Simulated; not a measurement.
**ZnS: response to strain**

Consider ZnS in the zinc blende structure (space group F-43m, No. 216).

```yaml
crystal:
  lattice:
    - [0.00000, 2.72172, 2.72172]
    - [2.72172, 0.00000, 2.72172]
    - [2.72172, 2.72172, 0.00000]
  atoms:
    - { symbol: Zn, position: [0.00000, 0.00000, 0.00000] }
    - { symbol: S, position: [0.25000, 0.25000, 0.25000] }
```

Cartesian axes are those of the cell as printed.

Strains are applied to the cell and any free atomic positions relax; under biaxial strain the out-of-plane vector relaxes too.

The values are results of Kohn–Sham DFT with the PBE functional, run with PAW and 420 eV plane waves, spin-orbit coupling left out, not measurements.

```json
[
 {"biaxial strain, plane normal [111], relaxed out of plane (%)": "-2.5", "out-of-plane strain (%)": "1.54"},
 {"biaxial strain, plane normal [111], relaxed out of plane (%)": "-2.08", "out-of-plane strain (%)": "1.28"},
 {"biaxial strain, plane normal [111], relaxed out of plane (%)": "-1.67", "out-of-plane strain (%)": "1.02"},
 {"biaxial strain, plane normal [111], relaxed out of plane (%)": "-1.25", "out-of-plane strain (%)": "0.76"},
 {"biaxial strain, plane normal [111], relaxed out of plane (%)": "-0.83", "out-of-plane strain (%)": "0.51"},
 {"biaxial strain, plane normal [111], relaxed out of plane (%)": "-0.42", "out-of-plane strain (%)": "?"},
 {"biaxial strain, plane normal [111], relaxed out of plane (%)": "0", "out-of-plane strain (%)": "0.00"}
]
```

Q: Fit ε⊥ = −νε + γε² (strains in %) to the rows shown and predict the withheld row.

A: Least squares on the printed values gives ν = 0.61 (the biaxial Poisson response) and γ = 0.004 (largest residual 0.00 %); this predicts 0.25 %, and the run gives 0.26 %, in agreement.

Whether these cells are dynamically stable was not tested.
